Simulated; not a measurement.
# HfO2, response to strain

The reference is HfO2 (space group Pca2_1, No. 29).

```yaml
crystal:
  lattice:
    - [5.22827, 0.00000, 0.00000]
    - [0.00000, 5.01721, 0.00000]
    - [0.00000, 0.00000, 5.04156]
  atoms:
    - { symbol: Hf, position: [0.03291, 0.26755, 0.24738] }
    - { symbol: Hf, position: [0.96709, 0.73245, 0.74738] }
    - { symbol: Hf, position: [0.53291, 0.73245, 0.24738] }
    - { symbol: Hf, position: [0.46709, 0.26755, 0.74738] }
    - { symbol: O, position: [0.36797, 0.07168, 0.10973] }
    - { symbol: O, position: [0.63203, 0.92832, 0.60973] }
    - { symbol: O, position: [0.86797, 0.92832, 0.10973] }
    - { symbol: O, position: [0.13203, 0.07168, 0.60973] }
    - { symbol: O, position: [0.23394, 0.54030, 0.99890] }
    - { symbol: O, position: [0.76606, 0.45970, 0.49890] }
    - { symbol: O, position: [0.73394, 0.45970, 0.99890] }
    - { symbol: O, position: [0.26606, 0.54030, 0.49890] }
```

Cartesian axes are those of the cell as printed.

Strains are applied to the cell and any free atomic positions relax; under biaxial strain the out-of-plane vector relaxes too.

Method: PBEsol, PAW, cutoff 420 eV, no spin-orbit coupling.

### Question
Only one of these has a direct gap. Which?
(A) isotropic strain −4.59 %
(B) biaxial strain +0.21 %, plane normal [001], relaxed out of plane
(C) tensor shear ε_xy = +2.63 %
(D) biaxial strain −2.42 %, plane normal [001], relaxed out of plane

### Answer
A, isotropic strain −4.59 %. Computed: biaxial strain +0.21 %, plane normal [001], relaxed out of plane: indirect, Γ → k = (-1/2, 0.200, 0.400) in the run's primitive reciprocal basis, where the first two axes are swapped against the printed cell (in the printed order the point is equivalent to (0.200, -1/2, 0.400)); tensor shear ε_xy = +2.63 %: indirect, Y₂–Γ (80 % along) → k = (0.200, -1/2, 0.400) in the run's primitive reciprocal basis; biaxial strain −2.42 %, plane normal [001], relaxed out of plane: indirect, Γ → Y; isotropic strain −4.59 %: direct at Y

Spin-orbit coupling, missing from the scalar runs, can matter with Hf. Whether these cells are dynamically stable was not tested. This is not the structure that HfO2 has at room temperature and ambient pressure. Labels are those of the standard path for the cell's own space group.
